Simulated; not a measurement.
## The (110) surface of zinc-blende BAs in its 1x1 cell (cut with top plane As + B, bottom plane As + B)

Calculation: PBE (plane waves to 420 eV, PAW).

Set-up: 12 atoms, As6B6, 8.5 Å thick at the start (thin: gaps and levels are the slab's own); mesh 6x4x1; 0.025 eV smearing; dipole correction on; all atoms relaxed; start symmetry kept, larger cells not searched; no spin, no spin-orbit, no U.

The gap of the slab on its k-mesh comes out as 0.42 eV and the highest filled level below the top vacuum level comes out as 5.15 eV. The energy released by relaxation comes out as 1.68 eV and the cost comes out as very roughly 3 core-minutes.
